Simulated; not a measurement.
## Sn/InSb (001) superlattice on Sn, mixed Sb/Sn interfaces in a 2x1 pattern

A (001) superlattice of 6 double layers of Sn and 6 of InSb (Sn in the diamond structure, InSb in zinc blende), in-plane lattice that of Sn; at each interface one plane holds Sb and Sn half and half, in a 2x1 pattern; the cell holds Sb12Sn24In12.

Method: PBE (plane waves to 420 eV, PAW). No spin–orbit coupling; with elements this heavy it can move edges by tenths of an eV. Its k-point mesh 4×7×1, Fermi–Dirac width 0.01 eV.

- period: 39.83 Å
- in-plane lattice vector: 9.421 Å
- strain of bulk InSb held on this lattice, in plane and along the normal: +0.38 %, then -0.54 %
- PBE gap of the superlattice over the mesh and listed points off it: closed, bands overlapping by 0.1 eV
- slope of the mean potential energy in Sn: -0.4 MV/cm × e
- slope of the mean potential energy in InSb: +0.7 MV/cm × e

```
CELL_PARAMETERS angstrom
      9.42079     0.00000     0.00000
      0.00000     4.71039     0.00000
      0.00000     0.00000    39.83444
ATOMIC_POSITIONS crystal
  Sb 0.25000 0.00000 0.99905
  Sn 0.75000 0.00000 0.00034
  Sn 0.25000 0.50000 0.04269
  Sn 0.75000 0.50000 0.04102
  Sn 0.99586 0.50000 0.08373
  Sn 0.50414 0.50000 0.08373
  Sn 0.00256 0.00000 0.12521
  Sn 0.49744 0.00000 0.12521
  Sn 0.25000 0.00000 0.16767
  Sn 0.75000 0.00000 0.16643
  Sn 0.25000 0.50000 0.20921
  Sn 0.75000 0.50000 0.20813
  Sn 0.99840 0.50000 0.25041
  Sn 0.50160 0.50000 0.25041
  Sn 0.99818 0.00000 0.29211
  Sn 0.50182 0.00000 0.29211
  Sn 0.25000 0.00000 0.33306
  Sn 0.75000 0.00000 0.33452
  Sn 0.25000 0.50000 0.37460
  Sn 0.75000 0.50000 0.37661
  Sn 0.00383 0.50000 0.41716
  Sn 0.49617 0.50000 0.41716
  Sn 0.99495 0.00000 0.45910
  Sn 0.50505 0.00000 0.45910
  Sb 0.25000 0.00000 0.50067
  Sn 0.75000 0.00000 0.50248
  In 0.25000 0.50000 0.54356
  In 0.75000 0.50000 0.54302
  Sb 0.99932 0.50000 0.58465
  Sb 0.50068 0.50000 0.58465
  In 0.00248 0.00000 0.62650
  In 0.49752 0.00000 0.62650
  Sb 0.25000 0.00000 0.66851
  Sb 0.75000 0.00000 0.66721
  In 0.25000 0.50000 0.70999
  In 0.75000 0.50000 0.70892
  Sb 0.99847 0.50000 0.75086
  Sb 0.50153 0.50000 0.75086
  In 0.99822 0.00000 0.79236
  In 0.50178 0.00000 0.79236
  Sb 0.25000 0.00000 0.83316
  Sb 0.75000 0.00000 0.83449
  In 0.25000 0.50000 0.87441
  In 0.75000 0.50000 0.87616
  Sb 0.00357 0.50000 0.91692
  Sb 0.49643 0.50000 0.91692
  In 0.99342 0.00000 0.95842
  In 0.50658 0.00000 0.95842
```
